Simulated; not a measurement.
# HgSe, response to strain

The parent structure is HgSe in the zinc blende structure (space group F-43m, No. 216; a = 6.260 Å). Axes: x, y, z lie along the cube axes.

Strains are applied to the cell and any free atomic positions relax; under stress the whole cell relaxes.

Levels (PAW, earlier PAW set): PBE (420 eV, without spin-orbit coupling); HSE06 (420 eV, no spin-orbit coupling); PBE+SOC (420 eV, with spin-orbit coupling); HSE06+SOC (420 eV, spin-orbit coupling included).

Pressures by level, all at the geometries relaxed with PBE:

| case | PBE | HSE06 | PBE+SOC | HSE06+SOC |
|---|---|---|---|---|
| base | 0.0 GPa | – | -0.5 GPa | – |
| uniaxial strain ε_xx = −0.87 % | 0.4 GPa | – | -0.1 GPa | – |
| uniaxial stress, 1 GPa tension along z | -0.3 GPa | – | -0.8 GPa | – |
| strain tensor (xx, yy, zz, yz, xz, xy) = (−1.28, +0.55, +0.51, +1.33, +0.33, −0.98) % | 0.1 GPa | – | -0.4 GPa | – |
| strain tensor (xx, yy, zz, yz, xz, xy) = (+0.46, +0.23, +0.04, −1.40, +0.06, −0.33) % | -0.3 GPa | – | -0.8 GPa | – |

Single points use the geometry relaxed with PBE. HSE06 was sampled on its mesh, a few special points and the semilocal edge points, so its gap is an upper bound. Differences between runs with and without spin-orbit coupling are approximate. Beyond what the load breaks, stability against distortions was not tested. The runs without spin-orbit coupling are not spin-polarised.
